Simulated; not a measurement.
fluorite-type CoSi2 (0 0 1) on silicon (0 0 1), half a monolayer of Te at both interfaces (film strained to the substrate, faces as cut)

A periodic stack without vacuum, fluorite-type CoSi2 (0 0 1) on silicon (0 0 1), half a monolayer of Te at both interfaces (film strained to the substrate, faces as cut): substrate slab Si24, film Co8Si16Te2, surface cells [[-2, 0], [-1, -1]] and [[-2, 0], [-1, -1]], film strained by +2.1 and +2.1 %, faces Si/Si and Si/Co as cut (like faces can put a slab off its formula).

The start was prepared with a machine-learned potential, and the result is one local minimum, with the in-plane cell held and forces under 0.04 eV/Å; the film can end far from its bulk form.

Calculation: PBE (plane waves to 420 eV, PAW). No spin–orbit coupling; the runs are not spin-polarised. Its k-point mesh 4×7×1, Fermi–Dirac width 0.05 eV.

interface area: 29.9 Å²
period: 29.54 Å
gaps between the outermost planes at the two interfaces: 0.52 and 1.05 Å
Si–Te contacts across the interfaces within 1.22 times the sum of covalent radii: 4, mean 2.64 Å
Co–Si contacts across the interfaces within 1.22 times the sum of covalent radii: 2, mean 2.35 Å
Si–Si contacts across the interfaces within 1.22 times the sum of covalent radii: 2, mean 2.65 Å
estimate of the barrier: withheld, since the two interfaces are unlike
slope of the mean potential energy in the substrate: -2.5 MV/cm × e

```
CELL_PARAMETERS angstrom
      7.73314     0.00066     0.22479
      0.00064     3.86771    -0.04777
     -2.01920    -0.36695    29.50020
ATOMIC_POSITIONS crystal
  Si 0.56129 0.87296 0.04907
  Si 0.04463 0.87410 0.04861
  Si 0.29160 0.86693 0.00418
  Si 0.80103 0.86496 0.99838
  Si 0.82419 0.39219 0.14235
  Si 0.32419 0.39039 0.14092
  Si 0.56937 0.38206 0.09546
  Si 0.06522 0.38271 0.09515
  Si 0.58416 0.90675 0.23376
  Si 0.09035 0.91113 0.23471
  Si 0.32893 0.89903 0.18711
  Si 0.83165 0.90117 0.18879
  Si 0.84906 0.42099 0.32450
  Si 0.35353 0.43173 0.32896
  Si 0.58999 0.41501 0.27997
  Si 0.09859 0.42048 0.28105
  Si 0.62674 0.96364 0.42054
  Si 0.10202 0.92615 0.41812
  Si 0.35947 0.94185 0.37614
  Si 0.85435 0.92871 0.36989
  Si 0.88097 0.44746 0.52914
  Si 0.37879 0.41304 0.49143
  Si 0.66062 0.47833 0.46781
  Si 0.08928 0.43138 0.46449
  Co 0.74726 0.82291 0.74435
  Co 0.23575 0.81667 0.74406
  Co 0.97506 0.26616 0.65103
  Co 0.48055 0.34625 0.65555
  Co 0.75558 0.85966 0.92170
  Co 0.30174 0.85025 0.92251
  Co 0.00593 0.33629 0.83710
  Co 0.50435 0.33739 0.82960
  Si 0.48461 0.84283 0.70131
  Si 0.98367 0.79301 0.69887
  Si 0.74002 0.31342 0.69979
  Si 0.23142 0.30591 0.70089
  Si 0.72687 0.30895 0.60662
  Si 0.22319 0.36390 0.61751
  Si 0.53026 0.82837 0.61454
  Si 0.96618 0.76762 0.60534
  Si 0.51932 0.84514 0.87153
  Si 0.02043 0.84522 0.88614
  Si 0.75867 0.34968 0.87770
  Si 0.26461 0.34327 0.87734
  Si 0.75614 0.33060 0.78909
  Si 0.24200 0.32620 0.78922
  Si 0.49705 0.82924 0.78676
  Si 0.99936 0.82783 0.79183
  Te 0.30685 0.92217 0.54680
  Te 0.46249 0.35789 0.96272
```
